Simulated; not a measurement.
One thermal frame of CoSi2 (fluorite type), cell Co32Si64, with the crystal as the starting point [in the run: it stayed crystalline; mean temperature 790 K (target 800 K); density 4.83 g/cm³, volume +3 % from the start crystal's], 800 K, computed (plane waves, PAW) at several levels on the same positions and k-sampling (one point, (1/4, 1/4, 1/4)); no spin polarisation or spin-orbit coupling.

The frame comes from MD with PBE. The base level is PBE (cutoff 420 eV), whose static pressure on this k-sampling is -1.2 GPa. On the run's last frame a denser k-mesh moved the forces by 0.036 eV/Å rms, the static pressure by -0.03 GPa and the free energy by 3 meV/atom, which is about how far such values are converged. That check is the base level's. Differences between levels on one k-sampling err less than the absolute values. Cutoffs of the other levels: 500 eV for r2SCAN, the files' default (420 eV for most) otherwise. Volume per atom 13.20 Å³.

```tsv
level	static pressure less the base's (GPa)	rms force change from the base (eV/Å)	cost
PBE	0	0	(base)
r2SCAN	-4.5	0.04	(not compared)
```

The program is a first-principles code.
